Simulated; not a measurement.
# H on the 1x1 (110) surface of 3C silicon carbide (cut with top plane C + Si), one in a 2x2 cell, started at the site 'over Si at depth 1.5 Å'

Method: r2SCAN, at the PBE geometry and the start's symmetry (plane waves to 500 eV, PAW).

Slab: 49 atoms, 7.7 Å thick at the start under the adsorbate (thin: gaps and levels are the slab's own); k 3x3x1, smearing 0.01 eV, dipole-corrected; single point; on the structure that PBE left under its start's symmetry; spin-polarised, ending with about 0.1 μB a cell, a value that depends on the mesh; orders that need a larger cell were not tried, no spin-orbit, no U, no dispersion correction. The slab shows no gap on its mesh. Its bottom face is bare and held fixed, and carries part of the spin: some of the electron that H adds sits there, so the adsorption energy, work function and vacuum step include charge transfer across this thin slab and aren't those of an isolated face. The program's check for a lower electronic state was not made. At the end it is bonded to C. In PBE it is, or lies within 0.03 eV of, the lowest of the starts that converged; the order may differ at this level.

```json
{
  "adsorption energy against ½ H2(g) at the same level": "-1.17 eV",
  "work_function_of_the_top_face": "3.82 eV",
  "change_of_the_step_from_the_bottom_to_the_top_vacuum_level_against_the_clean_slab": "-1.03 eV",
  "height of the binding atom over the mean of the host atoms within 0.3 Å of the top one": "0.972 Å",
  "nearest_host_atoms_of_the_binding_atom": "C at 1.10 Å, Si at 2.49 Å, Si at 2.49 Å",
  "note": "the adsorbate left its starting site by 0.5 Å",
  "cost": "about 10 core-minutes (a rough figure)"
}
```

A negative adsorption energy means that the adsorbate is more stable on the surface than in its reference.
